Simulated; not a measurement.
Start from TiAl₃ (space group I4/mmm, No. 139; a = 3.824 Å, c = 8.560 Å).

Structures relaxed with r2SCAN, no SOC, earlier PAW set.

Base:

Simulated powder pattern, Mo Kα, λ = 0.71073 Å (kinematic, ideal powder, no thermal factors, no anomalous dispersion; the 14 strongest lines at most, above 2 %, up to 2θ = 40°):

```json
[
 {"2θ (°)": "9.53", "I/Imax (%)": "3.1", "hkl": "(002)"},
 {"2θ (°)": "11.68", "I/Imax (%)": "7.7", "hkl": "(101)"},
 {"2θ (°)": "17.89", "I/Imax (%)": "100", "hkl": "(112)"},
 {"2θ (°)": "19.12", "I/Imax (%)": "20", "hkl": "(004)"},
 {"2θ (°)": "21.42", "I/Imax (%)": "29", "hkl": "(200)"},
 {"2θ (°)": "24.46", "I/Imax (%)": "2.5", "hkl": "(114)"},
 {"2θ (°)": "28.87", "I/Imax (%)": "23", "hkl": "(204)"},
 {"2θ (°)": "30.48", "I/Imax (%)": "9.7", "hkl": "(220)"},
 {"2θ (°)": "32.72", "I/Imax (%)": "15", "hkl": "(116)"},
 {"2θ (°)": "35.56", "I/Imax (%)": "23", "hkl": "(312)"},
 {"2θ (°)": "36.23", "I/Imax (%)": "11", "hkl": "(224)"},
 {"2θ (°)": "38.80", "I/Imax (%)": "2.0", "hkl": "(008)"}
]
```

It is then changed as follows: every Al is replaced by Y; the structure is relaxed again.

After the change:

Simulated powder pattern, Mo Kα, λ = 0.71073 Å (kinematic, ideal powder, no thermal factors, no anomalous dispersion; the 14 strongest lines at most, above 2 %, up to 2θ = 40°):

```json
[
 {"2θ (°)": "9.40", "d (Å)": "4.338", "I/Imax (%)": "4.9", "hkl": "(101)"},
 {"2θ (°)": "14.62", "d (Å)": "2.792", "I/Imax (%)": "100", "hkl": "(112)"},
 {"2θ (°)": "16.78", "d (Å)": "2.436", "I/Imax (%)": "35", "hkl": "(200)"},
 {"2θ (°)": "17.15", "d (Å)": "2.383", "I/Imax (%)": "16", "hkl": "(004)"},
 {"2θ (°)": "23.81", "d (Å)": "1.722", "I/Imax (%)": "13", "hkl": "(220)"},
 {"2θ (°)": "24.08", "d (Å)": "1.703", "I/Imax (%)": "25", "hkl": "(204)"},
 {"2θ (°)": "28.06", "d (Å)": "1.466", "I/Imax (%)": "32", "hkl": "(312)"},
 {"2θ (°)": "28.52", "d (Å)": "1.443", "I/Imax (%)": "15", "hkl": "(116)"},
 {"2θ (°)": "29.50", "d (Å)": "1.396", "I/Imax (%)": "14", "hkl": "(224)"},
 {"2θ (°)": "37.12", "d (Å)": "1.116", "I/Imax (%)": "6.4", "hkl": "(332)"},
 {"2θ (°)": "37.48", "d (Å)": "1.106", "I/Imax (%)": "12", "hkl": "(316)"},
 {"2θ (°)": "38.08", "d (Å)": "1.089", "I/Imax (%)": "5.9", "hkl": "(420)"},
 {"2θ (°)": "38.25", "d (Å)": "1.085", "I/Imax (%)": "5.8", "hkl": "(404)"},
 {"2θ (°)": "38.78", "d (Å)": "1.070", "I/Imax (%)": "5.6", "hkl": "(208)"}
]
```

The indices refer to each structure's own conventional cell; one index is shown for lines that coincide.

Whether these cells are dynamically stable was not tested. As relaxed here, Y3Ti is a hypothetical phase, not in the database extracts checked. The final runs are not spin-polarised. An odd electron count without spin: Y3Ti and TiAl3. Y3Ti has a high density of states at the Fermi level and may be magnetic at this level.
